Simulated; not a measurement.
## BP: energy against volume

BP (zinc blende, F-43m, 11.762 Å³/atom at rest, cube axes along x, y and z) under an equal strain ε along all three axes. PBE in a plane-wave DFT program (PAW, default set), 420 eV, 12×12×12 Γ-centred mesh, Fermi-Dirac smearing 0.05 eV; ions are relaxed within the symmetry of each cell.

Here V stands for volume and E for E less E0.

| volume (Å³/atom) | E less E0 (meV/atom) | pressure (GPa) |
|---|---|---|
| 11.070 | 22.68 | 11.02 |
| 11.240 | 12.59 | 8.01 |
| 11.413 | 5.52 | 5.18 |
| 11.586 | 1.36 | 2.51 |
| 11.762 | 0.00 | 0.01 |
| 11.939 | 1.32 | -2.35 |
| 12.118 | 5.20 | -4.56 |
| 12.299 | 11.53 | -6.64 |
| 12.482 | 20.22 | -8.58 |
| 12.852 | ? | ? |

Q: Using the third-order Birch-Murnaghan form, a cubic in V^(-2/3), estimate the missing E at V = 12.852 from the other rows, showing the fit.

A: With u = V^(-2/3) - 0.193, the rows have u = 0.008327, 0.006292, 0.004273, 0.002304, 0.000351, -0.001565, -0.003455, -0.005319, -0.007158. Least squares gives E = 0.052 - 250.92·u + 357642·u² - 139716·u³. Residuals (row less fit): 0.000, -0.007, 0.021, -0.011, -0.008, -0.001, 0.006, 0.004, -0.004; standard error 0.012 (degrees of freedom: 5). Its minimum lies at u = 0.000351, so V0 = (0.193351)^(-3/2) = 11.76. There d²E/du² = 715000, so B0 = (4/9) × 11.76^(-7/3) × 715000 × 0.160218 = 162 GPa (the last factor turns the table's units into GPa). At the withheld row, u = -0.010742, so E = 0.052 - 250.92 × (-0.010742) + 357642 × (-0.010742)² - 139716 × (-0.010742)³ = 44.189 meV/atom. The calculation gives 44.25 meV/atom, 0.061 meV/atom above the prediction (0.1 % of the range of E in the table). The row lies outside the fitted rows, so this is an extrapolation. From the scatter of the fitted rows alone, a prediction at this place has a standard error of 0.049 meV/atom, so the miss is 1.2 times that.

Other structures, which can take over under pressure, weren't tried. Rows are the converged runs of the series near zero and its far end; series whose fitted rows scatter by over a few per cent of the range, as at a crossing or softening among them, aren't shown in this form.
